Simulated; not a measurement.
A zone-centre phonon calculation of K2Se (Fm-3m, 3 atoms in the cell) with the program.

Method: LDA (PW92), default PAW files made with PBE (plane waves).

```yaml
crystal:
  lattice:
    - [0.00000, 3.85514, 3.85514]
    - [3.85514, 0.00000, 3.85514]
    - [3.85514, 3.85514, 0.00000]
  atoms:
    - { symbol: K, position: [0.25000, 0.25000, 0.25000] }
    - { symbol: K, position: [0.75000, 0.75000, 0.75000] }
    - { symbol: Se, position: [0.00000, 0.00000, 0.00000] }
```

Reference input (self-consistent single point, DFT, LDA (PW92), plane waves, default PAW files made with PBE): basis.ecutwfc = 30.9 Ry; kpoints.mp_grid.grid = 6 6 6; hamiltonian.xc = lda; hamiltonian.pseudopotentials = {kind: paw} (the program's default PAW files); scf.occupations.method = fermi_dirac; scf.occupations.width = 0.0007 Ry. This run's input differs from it in these lines:

```diff
@@ -21,8 +21,9 @@
   occupations:
-    method: fermi_dirac
-    width: 0.0007 Ry
-output:
-  forces: true
-  eigenvalues: true
-  stress: true
+    method: fixed
+  convergence:
+    dr2_threshold: 1.0e-05 eV
+phonons:
+  method: dfpt
+  dielectric: true
+  rigid_motions: translations
```

The program printed (abridged):

```
SCF iter   1: F=—  HF=-8379.122277 eV  |F-HF|=—  |Δ(HF+E_count)|=         —  Δρ=4.57e-3  dr2=1.34e-2  ethr=1.77e-3  ⟨swp⟩=4.8  Hψ=3934  notcnv=0  defer=79
all-band conjugate gradients solve this SCF's bands
preconditioner: auto → none
SCF iter   2: F=—  HF=-8379.117707 eV  |F-HF|=—  |Δ(HF+E_count)|=   4.57e-3  Δρ=2.27e-3  dr2=2.27e-3  ethr=3.93e-5  ⟨swp⟩=2.9  Hψ=1864  notcnv=0  defer=87
SCF iter   3: F=—  HF=-8379.117173 eV  |F-HF|=—  |Δ(HF+E_count)|=   5.34e-4  Δρ=3.97e-4  dr2=3.23e-4  ethr=6.66e-6  ⟨swp⟩=2.0  Hψ=1247  notcnv=0  defer=87
SCF iter   4: F=—  HF=-8379.117071 eV  |F-HF|=—  |Δ(HF+E_count)|=   1.02e-4  Δρ=1.12e-4  dr2=2.07e-5  ethr=9.49e-7  ⟨swp⟩=2.0  Hψ=1839  notcnv=0  defer=86
iter 5 did not close the SCF: its close was put off for the readings that it lacked (scf_convergence_deferred on its scf_iter line)
SCF iter   5: F=-8379.117065 eV  HF=-8379.117065 eV  |F-HF|=1.39e-7  |Δ(HF+E_count)|=   6.33e-6  Δρ=2.07e-5  dr2=3.48e-7  ethr=6.08e-8  ⟨swp⟩=2.0  Hψ=1150  notcnv=0  defer=87
SCF iter   6: F=-8379.117065 eV  HF=-8379.117065 eV  |F-HF|=1.31e-9  |Δ(HF+E_count)|=   4.03e-8  Δρ=3.09e-6  dr2=5.94e-9  ethr=1.02e-9  ⟨swp⟩=10.1  Hψ=7264  notcnv=0
SCF 1 converged in 6 iterations: F = -8379.117065 eV  dr2 = 5.94e-9
DFPT response loops at Γ: preconditioner auto → none (the input reference at scf.mixing.eps_inf says where Resta's filter doesn't serve); β = 0.50 …
── the response to a field inside a basis, on 6×6×6 k-points: an SCF that follows is theirs, and a resumed run solves both again ──
Crystal: 3 atoms, lattice volume = 114.591 Å³
Bands: 18, of which v1, the nominal top of the filled ones, is band 17 counted from 1 (16 counted from 0)
k-points: 28 of 216 (irreducible under 12 space group operations)
Initial density: handed on by an earlier stage of this run
Initial wavefunctions: pseudopotential atomic-orbital guess (no wavefunctions were taken with the density)
Eigensolver: Dense (28 Hₖ)
   [... lines left out ...]
Free energy (F): -8379.117065 eV
Fermi energy:    2.424038 eV
   [... lines left out ...]
      ω (cm⁻¹)  modes    IR ((D/Å)²/amu)
        108.02      2             4.3123
        110.81      3             0.0000
        152.98      1             2.1562
  optical modes at Γ + LO–TO along q̂ = [0.0000, 0.0000, 1.0000]:
      ω (cm⁻¹)  modes    IR ((D/Å)²/amu)
        108.02      2             4.3123
        110.81      3             0.0000
        152.98      1             2.1562
```

The ground state converged in 6 iterations; the run's two self-consistent solutions took 10 in all.  The full log also holds: “iter 5 did not close the SCF: its close was put off for the readings that it lacked (scf_convergence_deferred on its scf_iter line)”.

Summary of the result:
| Quantity | Result |
|---|---|
| Free energy E − TS (on the zero of these files) | -8379.1171 eV |
| Top of the valence band (on the code's own zero) | 2.42 eV |
| Gap on the k-point mesh | 1.87 eV |
| Zone-centre frequencies (cm⁻¹; negative means imaginary) | 0, 0, 0, 108, 108, 108, 111, 111, 111 |
| ε∞ at this k-point mesh, which may be far from converged in small-gap cells (xx, yy, zz) | 3.42, 3.42, 3.42 |
| Born charges at this mesh (mean of the diagonal, e) | K 0.96, K 0.96, Se -1.92 |

The starting cell comes from a database of computed structures (which also holds hypothetical and non-ambient phases and stackings), without a prior relaxation at this level. Its lattice was rescaled by up to half a per cent. The frequencies listed for the zone centre hold no LO-TO term.

Cost on one core of a shared machine: roughly 2 min.

Keys are those of the program.
